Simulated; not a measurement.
YScO₃ (P6₃/mmc, No. 194, 10 atoms in the cell; start mp-768479): band gap by level of theory

No measured value is used here.

```json
[
 {"level (code)": "LDA", "value (eV)": "[?]"},
 {"level (code)": "PBEsol+SOC", "value (eV)": "3.22 (direct)"},
 {"level (code)": "r²SCAN+SOC", "value (eV)": "3.74 (direct)"},
 {"level (code)": "dielectric-dependent PBEsol hybrid", "value (eV)": "5.44"},
 {"level (code)": "HSE06+SOC", "value (eV)": "4.92 (direct)"},
 {"level (code)": "PBE0", "value (eV)": "5.68"}
]
```

Q: What belongs in the gaps?

A: 
- LDA, value (eV): 3.16

Computed values are for a static lattice. Levels without +SOC have no spin–orbit coupling; where heavier elements are present it shifts gaps, mostly down, and can invert bands.  The dielectric-dependent PBEsol hybrid took an exact-exchange fraction of 0.232 (1/ε∞ as computed). PBEsol+SOC, r²SCAN+SOC, dielectric-dependent PBEsol hybrid, HSE06+SOC, PBE0: the gap is read on the k mesh or supercell of the run alone and can be too large. Values are at the PBEsol cell. Cutoffs and k meshes differ between the levels. The program's density-functional and Hartree–Fock values are scalar-relativistic unless marked +SOC, with PAW data made under PBE.

A start named mp-… is a Materials Project structure, which need not be a measured phase.
